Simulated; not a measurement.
A stack in vacuum: CaF2-ML (1×1) on MoTe2 (1×1), started at antiparallel, shifted by (1/3,2/3) (MoTe2 trigonal-prismatic (1H); facing F atop Te, held by symmetry; CaF2-ML a predicted or substrate-bound sheet, here free; layers strained to one cell).

Levels used, each named beside its values: PBE+D3(BJ) (plane waves to 420 eV, PAW); PBE+D3(BJ) with spin-orbit coupling (plane waves to 420 eV, PAW); HSE06 (plane waves to 420 eV, PAW). Geometries and values that name no level are of the first. Values not marked SOC have no spin–orbit coupling; the runs are not spin-polarised. Its k-point mesh 9×9×1, Fermi–Dirac width 0.01 eV. HSE06 ran on meshes of its own (9×9×1); its edges and gaps are taken over the mesh and over extra points off it, mostly where PBE has its edges. A dipole correction is on.

Task: Predict its spacing, binding, gap and band alignment.

Result: 
* **gap between facing atomic planes**: 3.49 Å
* **step of the vacuum level across the stack (top less bottom)**: -0.10 eV
* **in-plane strain of CaF2-ML against the same sheet relaxed alone**: -2.5 %
* **interaction energy of the frozen layers**: -14.2 meV/Å²
* **interaction energy without the D3 term at this geometry**: +2.4 meV/Å²
* **PBE gap over the mesh and listed points off it**: 1.19 eV, direct
* **valence and conduction edges under the vacuum level of the lower face**: 4.83 and 3.64 eV
* **HSE06 gap at the same geometry**: 1.63 eV
* **PBE+SOC gap at the same geometry**: 1.06 eV
* **valence and conduction offsets, upper less lower, from the shift of the potential inside the sheets**: -4.43 and +1.81 eV
* **pair of offsets from the separate layers' vacuum levels**: -4.25 and +2.00 eV
* **alignment**: type I (straddling)
